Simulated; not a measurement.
## Mg2Ge, pressure series

The reference is Mg2Ge in the anti-fluorite structure (space group Fm-3m, No. 225; a = 6.3644 Å).

Cell and atoms are relaxed at each pressure.

Level of theory: PBEsol, without spin-orbit coupling.

```
pressure (GPa)  volume per atom (Å³/atom)
--------------  -------------------------
-2                                 22.396
-1                                      ?
0                                  21.483
2.1                                20.705
4.5                                19.957
9                                  18.844
15                                 17.716
22.5                               16.646
30                                 15.808
```

Question: Fit the third-order Birch–Murnaghan form P(V) = (3B₀/2)[(V₀/V)^(7/3) − (V₀/V)^(5/3)]·[1 + (3/4)(B₀′ − 4)((V₀/V)^(2/3) − 1)] (squares taken in P) to the rows shown and predict the withheld row.

Answer: Least squares on the printed values gives V₀ = 21.486 Å³/atom, B₀ = 52.7 GPa, B₀′ = 4.0; this predicts 21.914 Å³/atom, and the run gives 21.916 Å³/atom, 0.002 higher.

Load acts through the strain it causes; cell and atoms are relaxed under it. No phonon test of stability was made. Competing high-pressure phases were not computed. All final runs are without spin polarisation.
